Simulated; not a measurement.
**Short convergence ladders for Li₂Se (Fm-3m, 3 atoms in the cell)**

```
CELL_PARAMETERS angstrom
      0.00000     2.98500     2.98500
      2.98500     0.00000     2.98500
      2.98500     2.98500     0.00000
ATOMIC_POSITIONS crystal
  Li 0.25000 0.25000 0.25000
  Li 0.75000 0.75000 0.75000
  Se 0.00000 0.00000 0.00000
```

Base method: LDA (PW92), default PAW files made with PBE (plane waves).

Base settings: basis.ecutwfc = 30.9 Ry; kpoints.mp_grid.grid = 7 7 7; hamiltonian.xc = lda; hamiltonian.pseudopotentials = {kind: paw} (the program's default PAW files); scf.occupations.method = fermi_dirac; scf.occupations.width = 0.0007 Ry.

The count of work is k-points × plane waves × bands × iterations; it is no time. Core times come from one kind of shared machine, to one figure; runs under 30 s give none.

**The force threshold of a relaxation**

On Li2Se (I4mm, 3 atoms in the cell): one atom moved by 0.15 angstrom.

In this ladder: relax = atoms.

The mesh stays at the base's, so the ladder's end is converged at best in this setting alone.

Only quantities that move along the ladder and can be compared are tabulated.

| relax.f_tol | free energy less the last step's (meV/atom) | largest force left (eV/Å) | relaxation steps |
|---|---|---|---|
| 0.2 eV/Å | 1.21 | 0.1513 | 2 |
| 0.1 eV/Å | 0.00 | 0.0027 | 3 |
| 0.05 eV/Å | 0.00 | 0.0027 | 3 |
| 0.03 eV/Å | 0.00 | 0.0027 | 4 |
| 0.02 eV/Å | 0.00 | 0.0027 | 4 |
| 0.01 eV/Å | 0.00 | 0.0027 | 4 |
| 0.005 eV/Å | 0.00 | 0.0027 | 4 |
| 0.002 eV/Å | 0.00 | 0.0001 | 5 |
| 0.001 eV/Å | 0.00 | 0.0000 | 5 |

Coarsest relax.f_tol that holds the free energy within 0.5 meV/atom of the last step, with all finer ones: 0.1 eV/Å; the step before is off by 1.2 meV/atom.

Coarsest relax.f_tol that holds the largest force left within 0.005 eV/Å of the last step, with all finer ones: 0.1 eV/Å; the step before is off by 0.15 eV/Å.

**The size of a vacancy's supercell**

On Li₂Se (Fm-3m, 6 atoms in the cell), and larger cells.

Steps: 2 x 1 x 1 supercell, one Li atom taken out, nothing relaxed; 2 x 2 x 1 supercell, one Li atom taken out, nothing relaxed; and so on, with the mesh thinned in proportion.

Only quantities that move along the ladder and can be compared are tabulated.

| atoms | energy of the cell with the vacancy less the whole one (holds the removed atom on the program's zero: only its change counts) (eV) | count of work / last | core time / last (rough) |
|---|---|---|---|
| 6 | 204.985 | 0.073 | – |
| 12 | 204.973 | 0.18 | – |
| 24 | 204.981 | 0.15 | – |
| 36 | 205.011 | 0.74 | 0.2 |
| 54 | 205.039 | 1.4 | 0.9 |
| 81 | 205.067 | 1.0 | 1 |

Smallest size that holds the energy of the cell with the vacancy less the whole one (holds the removed atom on the program's zero: only its change counts) within 0.05 eV: not settled: the last two steps still differ by 0.028 eV, over half the tolerance, so the ladder does not show it.

On the base run: the starting cell has typed, rounded lattice constants, without a prior relaxation at this level. Its lattice was rescaled by up to half a per cent.

Keys are those of the program.
